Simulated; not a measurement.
# What biaxial strain +0.42 %, plane normal [111], relaxed out of plane does to Mg2Sn

The reference is Mg$_{2}$Sn (space group Fm-3m, No. 225; a = 6.6638 Å; relaxed with 0.1 eV smearing). Axes: x, y, z lie along the cube axes.

One thing is altered: tensile biaxial strain of 0.42 % in the plane normal to [111], as in epitaxy on a mismatched substrate; the out-of-plane cell vector and the atoms relax.

Method: Kohn–Sham DFT with the LDA functional, run with PAW and 420 eV plane waves, spin-orbit coupling left out. Γ-centred 15×15×15 mesh, Fermi–Dirac width 0.1 eV.

- Space group: R-3m (No. 166) (base Fm-3m (No. 225))
- Shortest interatomic distance: 2.884 Å (base 2.886 Å)
- Energy relative to the base (free energy F): +0.3 meV/atom
- Band gap: zero (base zero)
- Out-of-plane strain: -0.23 %
- Mean in-plane stress (compression positive): -0.4 GPa

Cost of the whole job for the changed cell (relaxation, final SCF and bands): roughly 100 core-seconds.

Stability against distortions was not tested.
